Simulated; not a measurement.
Consider P vacancy in NbP (I4_1md), neutral cell. Method: PBE, PAW (plane waves to 420 eV).

Settings: 48 host sites, the relaxed PBE lattice, a 2×2×2 k-point mesh shifted by half a step, smearing 0.10 eV, spin-restricted, no image-charge correction. Static, classical nuclei. Forms of the defect that were not tried may lie lower.

Barriers: single points on a 3×4×3 k-point mesh shifted by half a step at the bands' geometries (they differ from the bands' own by up to 0.14 eV, and are uncertain by about as much).

The step: a nearby P atom hops onto the vacant site. Atoms about the jump, Cartesian Å from the middle of the jump, before and after:

```
atom     x0     y0     z0     x1     y1     z1
----  -----  -----  -----  -----  -----  -----
P1     0.81   0.00  -1.39  -0.81   0.00   1.39
P2    -2.50   0.00  -1.39  -2.47   0.00  -1.43
Nb3    0.83   1.69   0.49   0.83   1.70   0.49
Nb4    0.84  -1.69   0.49   0.83  -1.70   0.49
Nb5   -2.52  -1.69   0.49  -2.52  -1.67   0.49
Nb6   -2.52   1.69   0.49  -2.52   1.67   0.49
Nb7   -0.84   1.67  -2.37  -0.85   1.70  -2.36
Nb8   -0.84  -1.68  -2.37  -0.85  -1.70  -2.36
```

Question: Predict the transition state.

Answer: 
```tsv
atom	x	y	z
P1	-0.68	-0.01	-0.13
P2	-2.64	-0.01	-1.53
Nb3	0.90	1.70	0.50
Nb4	0.90	-1.72	0.50
Nb5	-2.50	-1.69	0.45
Nb6	-2.50	1.67	0.45
Nb7	-0.86	1.64	-2.33
Nb8	-0.86	-1.66	-2.33
```
It lies 1.92 eV above the start and 1.94 eV above the end. The program found a first-order saddle point.
